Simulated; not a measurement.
## What uniaxial stress, 2 GPa tension along z does to TiN

Consider TiN in the rock salt structure (space group Fm-3m, No. 225; a = 4.247 Å; relaxed with 0.1 eV smearing). Axes: x, y, z lie along the cube axes.

The change: uniaxial stress, 2 GPa tension along z; all other stress components relax to zero.

All numbers come from PBE, no spin-orbit coupling, earlier PAW set. Γ-centred 23×23×23 mesh, Fermi–Dirac width 0.1 eV.

* **Space group**: I4/mmm (No. 139) (base Fm-3m (No. 225))
* **Shortest interatomic distance**: 2.122 Å (base 2.124 Å)
* **Energy relative to the base (free energy F)**: +0.2 meV/atom
* **Band gap**: zero (base zero)
* **Strain response (xx, yy, zz)**: (−0.07, −0.07, +0.38) %
* **Secant Young's modulus along z**: 520 GPa
* **Mean lateral Poisson ratio**: 0.18

Beyond what the load breaks, stability against distortions was not tested. The final runs are not spin-polarised. An odd electron count without spin: TiN.
